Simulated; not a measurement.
Take InAgTe2 in the chalcopyrite structure (space group I-42d, No. 122; a = 6.4311 Å, c = 12.7674 Å) as the base.

Structures relaxed with Kohn–Sham DFT with the PBEsol functional, run with PAW and 420 eV plane waves, scalar-relativistic without spin-orbit coupling.

Base:

Simulated powder pattern, Cu Kα1, λ = 1.54056 Å (kinematic, ideal powder, no thermal factors, no anomalous dispersion; the 10 strongest lines at most, above 2 %, up to 2θ = 90°):

```tsv
2θ (°)	I/Imax (%)	hkl
24.01	100	(112)
39.60	26	(220)
39.76	52	(204)
46.85	32	(312)
47.11	16	(116)
57.25	8.7	(400)
63.19	13	(316)
71.96	17	(424)
72.27	8.6	(228)
77.00	7.1	(512)
```

Perturbation: full substitution In → Ti, then cell and atoms are relaxed.

Q: Where do the lines fall after the change?

A: 
Simulated powder pattern, Cu Kα1, λ = 1.54056 Å (kinematic, ideal powder, no thermal factors, no anomalous dispersion; the 10 strongest lines at most, above 2 %, up to 2θ = 90°):

| 2θ (°) | I/Imax (%) | hkl |
|---|---|---|
| 24.75 | 100 | (112) |
| 40.26 | 26 | (220) |
| 41.31 | 48 | (204) |
| 47.83 | 32 | (312) |
| 49.67 | 14 | (116) |
| 58.25 | 8.2 | (400) |
| 65.77 | 12 | (316) |
| 73.90 | 16 | (424) |
| 76.04 | 7.4 | (228) |
| 78.60 | 6.9 | (512) |

The indices refer to each structure's own conventional cell; one index is shown for lines that coincide.

Stability against distortions was not tested. As relaxed here, TiAgTe2 is a hypothetical phase, not in the database extracts checked. The final runs are not spin-polarised. TiAgTe2 has a high density of states at the Fermi level and may be magnetic at this level.
